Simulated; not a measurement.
Take Al in the fcc (Cu type) structure (space group Fm-3m, No. 225; a = 4.015 Å; relaxed with 0.1 eV smearing) as the base. Axes: x, y, z lie along the cube axes.

The values are results of PBEsol, PAW, 420 eV (without spin-orbit coupling), not measurements.

Strains are applied to the cell and any free atomic positions relax; under biaxial strain the out-of-plane vector relaxes too.

One change was made to it. Results:

```tsv
quantity	base	after
energy relative to the base (free energy F)	0 meV/atom	+11 meV/atom
shortest interatomic distance	2.839 Å	2.754 Å
```

### Question
Name the change that was made.
(A) biaxial strain +1.50 %, plane normal [001], relaxed out of plane
(B) biaxial strain +2.00 %, plane normal [001], relaxed out of plane
(C) biaxial strain −1.00 %, plane normal [001], relaxed out of plane
(D) biaxial strain −3.00 %, plane normal [001], relaxed out of plane

### Answer
D, biaxial strain −3.00 %, plane normal [001], relaxed out of plane. For comparison, the energy relative to the base in the other runs: biaxial strain +1.50 %, plane normal [001], relaxed out of plane gives +2.2 meV/atom; biaxial strain +2.00 %, plane normal [001], relaxed out of plane gives +4.0 meV/atom; biaxial strain −1.00 %, plane normal [001], relaxed out of plane gives +1.1 meV/atom.

Stability against distortions was not tested.
